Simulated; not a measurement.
Take Fe in the bcc (W type) structure (space group Im-3m, No. 229; a = 2.8318 Å; ferromagnetic) as the base. Axes: x, y, z lie along the cube axes.

(Cell as relaxed with PBE.)

Levels (PAW): PBE (420 eV, no spin-orbit coupling); r2SCAN (500 eV, without spin-orbit coupling).

Each level relaxes its own structure.

```
base                      PBE    r2SCAN
-------------------  --------  --------
volume per atom      11.35 Å³  11.75 Å³
lattice parameter a  283.2 pm  286.5 pm
band gap                 zero      zero
largest site moment   2.22 μB   2.79 μB
```

It is then changed as follows: a free-standing slab of 6 layers (6 atoms, 1 a layer) is cut normal to [110], with 15 Å of vacuum and the in-plane cell held at bulk.

```tsv
quantity	PBE	r2SCAN
magnetic state	ferromagnetic	?
shortest interatomic distance	243.9 pm	?
excess energy per area of both faces (slab less bulk energy over the cell's area: twice a surface energy) (uncertain by up to 0.2 J/m²)	5.0 J/m²	?
```

Q: Predict the r2SCAN column.

A: 
- magnetic state, r2SCAN: ferromagnetic
- shortest interatomic distance, r2SCAN: 245.5 pm
- excess energy per area of both faces (slab less bulk energy over the cell's area: twice a surface energy) (uncertain by up to 0.2 J/m²), r2SCAN: 5.1 J/m²

PBE's shortest interatomic distance lies 1.67 pm below r2SCAN's (0.7 %); the two agree on the magnetic state. Neither level is exact; r2SCAN is the comparison here, not a measurement.

The magnetic state is the one reached from the starting moments; the real material's order can differ, and small cells can't hold many antiferromagnetic ones. Slab and bulk use different k-meshes, which limits the precision of the excess energy. Whether these cells are dynamically stable was not tested.
